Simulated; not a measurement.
# Pressure series in GaCuSe2

The parent structure is GaCuSe₂ in the chalcopyrite structure (space group I-42d, No. 122; a = 5.672 Å, c = 11.263 Å).

Cell and atoms are relaxed at each pressure.

The values are results of PBE, PAW, 420 eV (spin-orbit coupling left out), earlier PAW set, not measurements.

Notes on the quantities. enthalpy: H = E + PV relative to the base's energy.

```tsv
case	band gap	enthalpy	shortest interatomic distance	density
base	zero	–	4.592 bohr	5.34 g/cm³
pressure 1.8 GPa	0.10 eV	+0.25 eV/atom	4.546 bohr	5.49 g/cm³
pressure 4.2 GPa	0.24 eV	+0.58 eV/atom	4.495 bohr	5.67 g/cm³
pressure 9 GPa	0.47 eV	+1.20 eV/atom	4.411 bohr	5.98 g/cm³
pressure 18 GPa	0.85 eV	+2.29 eV/atom	4.297 bohr	6.45 g/cm³
pressure 30 GPa	1.24 eV	+3.64 eV/atom	4.188 bohr	6.95 g/cm³
pressure 45 GPa	zero	+4.79 eV/atom	4.389 bohr	8.83 g/cm³
pressure 60 GPa	zero	+6.04 eV/atom	4.318 bohr	9.33 g/cm³
```

The mesh was chosen for an insulator and is coarse for the gapless case. From pressure 45 GPa on, the axis ratios lie over 15 % from the base's, so the cell there is far from its starting form. Load acts through the strain it causes; cell and atoms are relaxed under it. No phonon test of stability was made. Competing high-pressure phases were not computed. The final runs are not spin-polarised. The zero or small gap of GaCuSe2 can change with the level of theory.
